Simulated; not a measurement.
A self-consistent single point of a (001) slab of HgF (cut from a parent of space group no. 139; 8 atoms in the cell) with the unnamed code.

Method of the run: LDA (PW92), default PAW files made with PBE (plane waves; the unnamed code).

The change in words: vacuum of 3 angstrom (first run: 14 Å). Reference geometry:
```
CELL_PARAMETERS angstrom
      3.66993     0.00000     0.00000
      0.00000     3.66993     0.00000
      0.00000     0.00000    22.51990
ATOMIC_POSITIONS crystal
  Hg 0.50000 0.50000 0.44319
  Hg 0.00000 0.00000 0.31084
  F  0.50000 0.50000 0.34659
  F  0.00000 0.00000 0.40744
  Hg 0.00000 0.00000 0.68916
  Hg 0.50000 0.50000 0.55681
  F  0.00000 0.00000 0.59256
  F  0.50000 0.50000 0.65341
```

Reference input (self-consistent single point, DFT, LDA (PW92), plane waves, default PAW files made with PBE): basis.ecutwfc = 30.9 Ry; kpoints.mp_grid.grid = 6 6 1; hamiltonian.xc = lda; hamiltonian.pseudopotentials = {kind: paw} (the program's default PAW files); scf.occupations.method = fermi_dirac; scf.occupations.width = 0.0037 Ry. This run's input differs from it in these lines:

Unnamed-code input:
```diff
@@ -4,12 +4,12 @@
     - [0.000000, 3.669926, 0.000000]
-    - [0.000000, 0.000000, 22.519904]
+    - [0.000000, 0.000000, 11.519910]
   atoms:
-    - { symbol: Hg, position: [0.500000, 0.500000, 0.443190] }
-    - { symbol: Hg, position: [0.000000, 0.000000, 0.310836] }
-    - { symbol: F, position: [0.500000, 0.500000, 0.346587] }
-    - { symbol: F, position: [0.000000, 0.000000, 0.407440] }
-    - { symbol: Hg, position: [0.000000, 0.000000, 0.689164] }
-    - { symbol: Hg, position: [0.500000, 0.500000, 0.556810] }
-    - { symbol: F, position: [0.000000, 0.000000, 0.592560] }
-    - { symbol: F, position: [0.500000, 0.500000, 0.653413] }
+    - { symbol: Hg, position: [0.500000, 0.500000, 0.388944] }
+    - { symbol: Hg, position: [0.000000, 0.000000, 0.130209] }
+    - { symbol: F, position: [0.500000, 0.500000, 0.200098] }
+    - { symbol: F, position: [0.000000, 0.000000, 0.319057] }
+    - { symbol: Hg, position: [0.000000, 0.000000, 0.869791] }
+    - { symbol: Hg, position: [0.500000, 0.500000, 0.611056] }
+    - { symbol: F, position: [0.000000, 0.000000, 0.680943] }
+    - { symbol: F, position: [0.500000, 0.500000, 0.799902] }
 basis:
```

Log, with long lists cut:

```
SCF iter   1: F=—  HF=-57261.976508 eV  |F-HF|=—  |Δ(HF+E_count)|=         —  Δρ=1.97e-2  dr2=4.87e-1  ethr=1.77e-3  ⟨swp⟩=5.8  Hψ=2302  notcnv=0  defer=6
all-band conjugate gradients solve this SCF's bands
preconditioner: auto → Resta (q_TF=auto, 2.568 Å⁻¹)
SCF iter   2: F=—  HF=-57261.860962 eV  |F-HF|=—  |Δ(HF+E_count)|=   1.16e-1  Δρ=6.38e-3  dr2=3.30e-2  ethr=4.51e-4  ⟨swp⟩=2.0  Hψ=1188  notcnv=0  defer=52
   [... lines left out ...]
SCF iter   6: F=—  HF=-57261.850250 eV  |F-HF|=—  |Δ(HF+E_count)|=   6.13e-5  Δρ=1.26e-4  dr2=2.48e-5  ethr=2.83e-7  ⟨swp⟩=2.1  Hψ=907  notcnv=0  defer=52
SCF iter   7: F=—  HF=-57261.850269 eV  |F-HF|=—  |Δ(HF+E_count)|=   1.85e-5  Δρ=2.57e-5  dr2=1.68e-6  ethr=2.29e-8  ⟨swp⟩=2.2  Hψ=787  notcnv=0  defer=52
SCF iter   8: F=—  HF=-57261.850269 eV  |F-HF|=—  |Δ(HF+E_count)|=   5.38e-7  Δρ=7.13e-6  dr2=1.16e-7  ethr=1.55e-9  ⟨swp⟩=2.0  Hψ=926  notcnv=0  defer=52
SCF iter   9: F=-57261.850269 eV  HF=-57261.850269 eV  |F-HF|=6.26e-10  |Δ(HF+E_count)|=   3.46e-8  Δρ=1.90e-6  dr2=7.41e-9  ethr=9.26e-11  ⟨swp⟩=9.4  Hψ=2604  notcnv=0
SCF 1 converged in 9 iterations: F = -57261.850269 eV  dr2 = 7.41e-9
Free energy (F): -57261.850269 eV
Internal energy: -57261.848700 eV  (E = F + TS)
E sigma→0 (E₀):  -57261.849485 eV
Entropy (-TS):   -0.001569 eV (-0.196 meV/atom)
Fermi energy:    7.383864 eV
--- Forces (eV/Å), atoms counted from 1 ---
  atom   1  Hg    -0.00000000     0.00000000    -0.14584093
  atom   2  Hg     0.00000000     0.00000000    -1.51555241
  atom   3  F      0.00000000     0.00000000     0.26802068
  atom   4  F      0.00000000     0.00000000    -0.13249145
  atom   5  Hg    -0.00000000     0.00000000     1.51555241
  atom   6  Hg     0.00000000     0.00000000     0.14584093
  atom   7  F      0.00000000     0.00000000     0.13249145
  atom   8  F     -0.00000000     0.00000000    -0.26802068
--- Stress (GPa, compression-positive) ---
       -3.758334       0.000000      -0.000000
        0.000000      -3.758334       0.000000
       -0.000000       0.000000     -13.319250
  P = ⅓ Tr σ = -6.9453 GPa (-69.453 kbar)
  The stress holds the Pulay correction. Without it, at fixed plane waves, as pw.x and ABINIT print it: P = -7.4085 GPa
```

The run converged in 9 iterations. Against the reference run the free energy falls by 217 meV/atom and the largest force goes from 0.423 to 1.516 eV/Å.

The starting cell comes from a database of computed structures (which also holds hypothetical and non-ambient phases and stackings), without a prior relaxation at this level. The slab is cut from that crystal, and its faces are unrelaxed. Its lattice was rescaled by up to half a per cent. Spin polarisation is off, though cut faces can carry moments; a gap of a slab can lie between surface states. At 3 Å of vacuum the outer Hg atoms face those of the next periodic image and are pulled towards them, which gives the forces above 1 eV/Å and the lower energy. This run therefore doesn't describe an isolated slab.
